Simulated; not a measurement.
The reference is B (space group I4_132, No. 214; a = 4.633 Å; a hypothetical phase, not in the database extracts checked).

The change: every lattice vector is stretched by 0.25 %, atoms relaxed at fixed cell.

Levels (PAW): PBEsol (420 eV, scalar-relativistic without spin-orbit coupling); r2SCAN (500 eV, no spin-orbit coupling).

The geometry is relaxed with PBEsol.

| Quantity | Result |
|---|---|
| PBEsol gap character | indirect, P–H (20 % along) → Γ–P (20 % along) |
| PBEsol band gap | 1.41 eV |
| PBEsol smallest direct gap | 2.63 eV |

With r2SCAN at the same geometry, the gap stays indirect, P–H (20 % along) → Γ–P (20 % along), as with PBEsol; the band gap increases by 0.35 eV (1.41 eV → 1.76 eV); the smallest direct gap grows by 0.38 eV (2.63 eV → 3.01 eV).

Single points use the geometry relaxed with PBEsol. The cells carry an imposed strain or load. Whether these cells are dynamically stable was not tested.
